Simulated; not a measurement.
End structure of a slab of composition MoS2 (6 atoms a cell, 9.1 Å from the lowest to the highest atom), a constructed model, named by its composition alone, at the in-plane lattice given:

```yaml
crystal:
  lattice:
    - [3.16300, 0.00000, 0.00000]
    - [-1.58150, 2.73924, 0.00000]
    - [0.00000, 0.00000, 63.00000]
  atoms:
    - { symbol: S, position: [0.00000, 0.00000, 0.12699] }
    - { symbol: Mo, position: [0.66667, 0.33333, 0.15180] }
    - { symbol: S, position: [0.00000, 0.00000, 0.17659] }
    - { symbol: S, position: [0.66667, 0.33333, 0.22225] }
    - { symbol: Mo, position: [0.33333, 0.66667, 0.24702] }
    - { symbol: S, position: [0.66667, 0.33333, 0.27185] }
```

Slab: 6 atoms; k 9x9x1, smearing 0.025 eV, dipole-corrected; all atoms relaxed; start symmetry kept, larger cells not searched; no spin, no spin-orbit, no U.

What is the computed gap of the slab on its k-mesh (PBE with D3(BJ) dispersion)?

1.11 eV

Estimate the highest filled level below the top vacuum level that PBE with D3(BJ) dispersion returns for this input.

5.39 eV
